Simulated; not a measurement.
Consider HgTe in the zinc blende structure (space group F-43m, No. 216).

```yaml
crystal:
  lattice:
    - [0.00000, 3.32535, 3.32535]
    - [3.32535, 0.00000, 3.32535]
    - [3.32535, 3.32535, 0.00000]
  atoms:
    - { symbol: Te, position: [0.75000, 0.75000, 0.75000] }
    - { symbol: Hg, position: [0.00000, 0.00000, 0.00000] }
```

Cartesian axes are those of the cell as printed.

Level of theory: PBE, spin-orbit coupling left out, earlier PAW set.

For the base:

The band gap is zero.

Now apply this change: strain tensor (xx, yy, zz, yz, xz, xy) = (−0.26, −0.04, +0.65, +0.46, −0.06, +1.08) %, atoms relaxed at fixed cell.

What happens to the largest internal atomic displacement?

The largest internal atomic displacement comes out as 0.015 Å.

What happens to the band gap?

The band gap remains zero.

What does the calculation give for the energy relative to the base after the change?

The energy grows by 1.3 meV/atom.

Spin-orbit coupling, missing from the scalar runs, can matter with Hg and Te. Whether these cells are dynamically stable was not tested. The final runs are not spin-polarised. Gaps under 0.05 eV, about the width of the smearing, are given as zero. A zero or small gap of HgTe can be the functional's error rather than a property of the material.
